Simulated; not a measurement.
# Worked example: self-consistent single point of CdF2 (I4mm, 3 atoms in the cell) in the unnamed code

Computed with PBEsol, default PAW files made with PBE (plane waves; the unnamed code).

Input:

Unnamed-code input:
```yaml
crystal:
  lattice:
    - [0.000000, 2.686915, 2.686915]
    - [2.686915, 0.000000, 2.686915]
    - [2.686915, 2.686915, 0.000000]
  atoms:
    - { symbol: Cd, position_ang: [-0.000000, -0.000000, 0.049998] }
    - { symbol: F, position_ang: [1.343457, 1.343457, 1.343457] }
    - { symbol: F, position_ang: [4.030373, 4.030373, 4.030373] }
basis:
  ecutwfc: 420.0
kpoints:
  mp_grid:
    grid: [8, 8, 8]
hamiltonian:
  xc: pbesol
  pseudopotentials:
    kind: paw
scf:
  occupations:
    method: fermi_dirac
    width: 0.02
output:
  forces: true
  eigenvalues: true
  stress: true
```

Output (repeated stretches shortened):

```
WARN the atoms were moved onto the symmetric positions of the space group found under crystal.symmetry.tolerance 1.0e-5 (fractional …
WARN dft: RAYON_NUM_THREADS=1 ignored (pool sized by the plan → 1); use --threads N
Pseudopotentials: kind: paw
Pseudopotential: Cd, paw, valence charge 20
Pseudopotential: F, paw, valence charge 7
Crystal: 3 atoms, lattice volume = 38.796 Å³
Basis set: ecut = 420 eV, 749 PW (Γ), exchange–correlation on 54×54×54 points (8 copies of the dense FFT grid, shifted against one another)
Bands: 21, of which v1, the nominal top of the filled ones, is band 17 counted from 1 (16 counted from 0)
Symmetry: 8 space group operations
Space group: I4mm (ITA 107), of the structure as read, at distance tolerance 3.4e-5 Å
k-points: 59 of 512 (time reversal used)
PAW frozen core: Cd, regenerated for the run's functional, and the local potential with it
PAW frozen core: F, regenerated for the run's functional, and the local potential with it
Initial density: superposition of atomic densities (neutral atoms: chi_scale 0, normalization atom), corrected by the library's trained network
Initial wavefunctions: pseudopotential atomic-orbital guess
Eigensolver: davidson
Functional: x = pbesol(κ = 0.804, μ = 0.12345679012345678), c = pbesol(β = 0.046)
SCF iter   1: F=—  HF=-9785.876900 eV  |F-HF|=—  |Δ(HF+E_count)|=         —  Δρ=1.67e-2  dr2=6.98e-2  ethr=1.77e-3  ⟨swp⟩=5.2  Hψ=5211  notcnv=0
all-band conjugate gradients solve this SCF's bands
preconditioner: auto → none
SCF iter   2: F=—  HF=-9785.861359 eV  |F-HF|=—  |Δ(HF+E_count)|=   1.55e-2  Δρ=8.16e-3  dr2=1.47e-2  ethr=2.05e-4  ⟨swp⟩=2.0  Hψ=2714  notcnv=0
SCF iter   3: F=—  HF=-9785.856950 eV  |F-HF|=—  |Δ(HF+E_count)|=   4.41e-3  Δρ=8.53e-4  dr2=1.51e-4  ethr=4.31e-5  ⟨swp⟩=2.0  Hψ=2214  notcnv=0
SCF iter   4: F=—  HF=-9785.856968 eV  |F-HF|=—  |Δ(HF+E_count)|=   1.84e-5  Δρ=3.94e-4  dr2=2.14e-5  ethr=4.43e-7  ⟨swp⟩=2.2  Hψ=1833  notcnv=0
SCF iter   5: F=—  HF=-9785.856990 eV  |F-HF|=—  |Δ(HF+E_count)|=   2.20e-5  Δρ=1.41e-5  dr2=2.71e-8  ethr=6.30e-8  ⟨swp⟩=2.7  Hψ=2188  notcnv=0
SCF iter   6: F=-9785.856990 eV  HF=-9785.856990 eV  |F-HF|=5.38e-9  |Δ(HF+E_count)|=   8.52e-8  Δρ=3.52e-6  dr2=1.43e-9  ethr=7.96e-11  ⟨swp⟩=2.0  Hψ=4213  notcnv=0
SCF 1 converged in 6 iterations: F = -9785.856990 eV  dr2 = 1.43e-9
SCF converged after 6 iterations
Free energy (F): -9785.856990 eV
Harris-Foulkes:  -9785.856990 eV  (|F-HF|=5.38e-9)
Internal energy: -9785.856990 eV  (E = F + TS)
E sigma→0 (E₀):  -9785.856990 eV
Fermi energy:    7.934978 eV
--- Per-component energies (eV) ---
  E_band       = -480.121892
  E_kinetic    = 917.077937
  E_local      = -4218.012896  (includes V_loc(G=0)·N_el)
  E_nonlocal   = 188.035498
  E_hartree    = 1865.699040
  E_xc         = -331.187966
  E_vxc        = -421.871585  (∫ρ·V_xc dr)
  E_paw        = -4404.582560  (= ΣΔE_a)
  E_vpaw       = -676.752682  (= ΣTr[D̂ρ^β])
  E_aug_tail   = 0.004042  (compensation charges beyond the density's cutoff)
  E_ewald      = -3803.316930
  E_core_change = 0.426845  (= ΣΔE_core)
  E_smearing   = -0.000000  (= −TS)
  E_closure    = 0.000000  (closes the sum)
  Σ components = -9785.856990   (vs F -9785.856990, Δ=0.00e0)
--- Forces (eV/Å), atoms counted from 1 ---
  atom   1  Cd    -0.00000000     0.00000000    -0.24974779
  atom   2  F      0.00000000     0.00000000     0.12484174
  atom   3  F      0.00000000    -0.00000000     0.12484174
  max |Σ_I F_I| component: 6.43e-5 eV/Å
--- Stress (GPa, compression-positive) ---
        0.789622       0.000000       0.000000
        0.000000       0.789622       0.000000
        0.000000      -0.000000       0.688665
  P = ⅓ Tr σ = 0.7560 GPa (7.560 kbar)
  The stress holds the Pulay correction. Without it, at fixed plane waves, as pw.x and ABINIT print it: P = 0.0482 GPa
--- Band table (eV; the first three rows and the last of 59) ---
  k-point 0: bands = ["-91.8066", "-52.9439", "-52.9427", "-52.9427", "-14.3260", "-13.1747", "0.7810", "0.7810", "0.7872", "2.0630", "2.0700", "5.4117", "5.4117", "5.4222", "5.9521", "5.9521", "5.9555", "9.3968", "18.9728", "18.9810", "18.9810"]
  k-point 1: bands = ["-91.8065", "-52.9441", "-52.9430", "-52.9427", "-14.2740", "-13.2207", "0.8377", "0.8420", "0.9631", "2.0439", "2.0500", "4.9310", "5.3107", "5.3167", "5.8236", "5.9581", "5.9694", "9.9902", "18.2580", "19.2166", "19.2168"]
  k-point 2: bands = ["-91.8065", "-52.9448", "-52.9434", "-52.9429", "-14.1327", "-13.3452", "0.9814", "0.9837", "1.4238", "2.0282", "2.0320", "4.1783", "5.0261", "5.0271", "5.2879", "5.9891", "5.9944", "11.3125", "17.0873", "19.8268", "19.8269"]
  k-point 58: bands = ["-91.8064", "-52.9466", "-52.9437", "-52.9437", "-13.8341", "-13.5609", "0.9716", "1.7823", "1.7823", "2.1919", "2.3630", "3.3201", "3.3876", "3.3876", "5.8999", "6.3400", "6.3400", "14.3984", "15.9677", "18.1547", "20.6148"]
```

The run converged in 6 iterations.

The starting cell has typed, rounded lattice constants, without a prior relaxation at this level. Its lattice was rescaled by up to half a per cent. One atom was moved a little off its site on purpose. The unnamed code's pressure includes its estimate of the finite-basis (Pulay) stress. Without the estimate this run gives 0.05 GPa.
